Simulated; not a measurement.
## Response to strain in Mg2Sn

Base system: Mg₂Sn (space group Fm-3m, No. 225; relaxed with 0.1 eV smearing).

```
CELL_PARAMETERS angstrom
      0.00000     3.40879     3.40879
      3.40879     0.00000     3.40879
      3.40879     3.40879     0.00000
ATOMIC_POSITIONS crystal
  Mg 0.25000 0.25000 0.25000
  Mg 0.75000 0.75000 0.75000
  Sn 0.00000 0.00000 0.00000
```

Cartesian axes are those of the cell as printed.

Strains are applied to the cell and any free atomic positions relax; under biaxial strain the out-of-plane vector relaxes too.

All numbers come from PBE (PAW; 420 eV plane waves; scalar-relativistic without spin-orbit coupling).

Notes on the quantities. in-plane stress: mean in-plane stress (compression positive); energy relative to the base: free energy F.

| case | in-plane stress | energy relative to the base | shortest interatomic distance | ratio −ε⊥/ε∥ |
|---|---|---|---|---|
| base | – | 0 meV/atom | 2.952 Å | – |
| biaxial strain −2.08 %, plane normal [111], relaxed out of plane | +2.0 GPa | +6.7 meV/atom | 2.909 Å | 0.54 |
| biaxial strain −1.25 %, plane normal [111], relaxed out of plane | +1.2 GPa | +2.4 meV/atom | 2.926 Å | 0.53 |
| biaxial strain −0.83 %, plane normal [111], relaxed out of plane | +0.8 GPa | +1.0 meV/atom | 2.935 Å | 0.52 |
| biaxial strain −0.42 %, plane normal [111], relaxed out of plane | +0.4 GPa | +0.3 meV/atom | 2.943 Å | – |
| biaxial strain +0.42 %, plane normal [111], relaxed out of plane | -0.4 GPa | +0.3 meV/atom | 2.950 Å | – |
| biaxial strain +0.83 %, plane normal [111], relaxed out of plane | -0.7 GPa | +1.0 meV/atom | 2.948 Å | 0.52 |
| biaxial strain +1.25 %, plane normal [111], relaxed out of plane | -1.1 GPa | +2.2 meV/atom | 2.946 Å | 0.51 |
| biaxial strain +2.08 %, plane normal [111], relaxed out of plane | -1.7 GPa | +6.0 meV/atom | 2.943 Å | 0.51 |
| biaxial strain +2.50 %, plane normal [111], relaxed out of plane | -2.0 GPa | +8.6 meV/atom | 2.941 Å | 0.50 |

No phonon test of stability was made.
